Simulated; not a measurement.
We look at the formation energy of AlCr2C (P6₃/mmc) from the elements. Reaction: C (graphite) + 2 Cr (bcc) + Al (fcc) → AlCr2C (P6₃/mmc). Negative: the products are lower in energy. The value is per atom of the solid.

AlCr2C (P6₃/mmc), 8 atoms in the cell; spin state with PBE: no moments, k-point mesh 24×24×4 on the run's own vectors.
```cif
data_C2Al2Cr4
_chemical_formula_sum 'Al2 Cr4 C2'
_space_group_name_H-M_alt 'P63/mmc'
_space_group_IT_number 194
_space_group_name_Hall '-P 6c 2c'
_cell_length_a 2.81171
_cell_length_b 2.81171
_cell_length_c 12.60268
_cell_angle_alpha 90.000
_cell_angle_beta 90.000
_cell_angle_gamma 120.000
loop_
_atom_site_label
_atom_site_type_symbol
_atom_site_symmetry_multiplicity
_atom_site_Wyckoff_symbol
_atom_site_fract_x
_atom_site_fract_y
_atom_site_fract_z
_atom_site_occupancy
Al1 Al 2 d 0.66667 0.33333 0.25000 1
Cr1 Cr 4 f 0.33333 0.66667 0.08530 1
C1 C 2 a 0.00000 0.00000 0.00000 1
```

C (graphite, P6₃/mmc), 4 atoms in the cell, k-point mesh 18×18×6 on the run's own vectors. Conventional cell: a = 2.4650 Å, b = 2.4650 Å, c = 6.7419 Å, α = 90.00°, β = 90.00°, γ = 120.00°.

Cr (bcc, Im-3m), 2 atoms in the cell; spin state with PBE: moments up on 1 and down on 1 atoms, net moment 0.0 μB a cell, k-point mesh 20×20×20 on the run's own vectors. Conventional cell: a = 2.8293 Å, b = 2.8293 Å, c = 2.8293 Å, α = 90.00°, β = 90.00°, γ = 90.00°.

Al (fcc, Fm-3m), 1 atom in the cell, k-point mesh 26×26×26 on the run's own vectors. Conventional cell: a = b = c = 3.983 Å, α = β = γ = 90.00°.

Computed with an electronic-structure code (plane waves, PAW), the program's default PAW set, cutoff 420 eV. The structures are at rest with PBE+D3(BJ); other levels are single points on them. Neutral cells; Fermi-Dirac smearing of at most 0.10 eV in the solids, energies taken to zero width. The lattices are those relaxed with PBE+D3(BJ), so at other levels the solids can be strained. A dispersion term (D3(BJ), or D4 for r2SCAN) was computed beside these levels and is taken off wherever the name lacks it. Nuclei at rest; no vibrational terms. The structures are the rest points that the relaxations reached, not proven lowest. Spin states are those reached from the starting moments, not proven ground states.

Q: Predict the value from PBE.

A: -0.19 eV/atom, for C (graphite) + 2 Cr (bcc) + Al (fcc) → AlCr2C (P6₃/mmc).

The program is a first-principles code.
